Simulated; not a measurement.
# PtSe2, response to strain

The reference is PtSe2 in the CdI2 type structure (space group P-3m1, No. 164; layered; relaxed with 0.1 eV smearing).

```xyz
3
Lattice="3.7385 0.0000 0.0000 -1.8693 3.2377 0.0000 0.0000 0.0000 4.6350" Properties=species:S:1:pos:R:3 pbc="T T T"
Pt     0.0000     0.0000     0.0000
Se     0.0000     2.1584     1.2608
Se     1.8693     1.0792     3.3742
```

This functional binds the layers too strongly: c comes out well short of the measured value, so the out-of-plane response below belongs to this compressed stacking and need not match that of real PtSe2.

Cartesian axes are those of the cell as printed.

Strains are applied to the cell and any free atomic positions relax; under biaxial strain the out-of-plane vector relaxes too.

Calculations: Kohn–Sham DFT with the PBEsol-D3(BJ) functional, run with PAW and 420 eV plane waves, no spin-orbit coupling.

```json
[
 {"biaxial strain, plane normal [001], relaxed out of plane (%)": "0", "out-of-plane strain (%)": "0.00"},
 {"biaxial strain, plane normal [001], relaxed out of plane (%)": "0.5", "out-of-plane strain (%)": "-0.63"},
 {"biaxial strain, plane normal [001], relaxed out of plane (%)": "1", "out-of-plane strain (%)": "-1.25"},
 {"biaxial strain, plane normal [001], relaxed out of plane (%)": "1.5", "out-of-plane strain (%)": "-1.86"},
 {"biaxial strain, plane normal [001], relaxed out of plane (%)": "2", "out-of-plane strain (%)": "-2.46"},
 {"biaxial strain, plane normal [001], relaxed out of plane (%)": "2.5", "out-of-plane strain (%)": "?"},
 {"biaxial strain, plane normal [001], relaxed out of plane (%)": "3", "out-of-plane strain (%)": "-3.65"}
]
```

### Question
Fit ε⊥ = −νε + γε² (strains in %) to the rows shown and predict the withheld row.

### Answer
Least squares on the printed values gives ν = 1.26 (the biaxial Poisson response) and γ = 0.016 (largest residual 0.00 %); this predicts -3.06 %, and the run gives -3.06 %, in agreement.

Whether these cells are dynamically stable was not tested. The final runs are not spin-polarised.
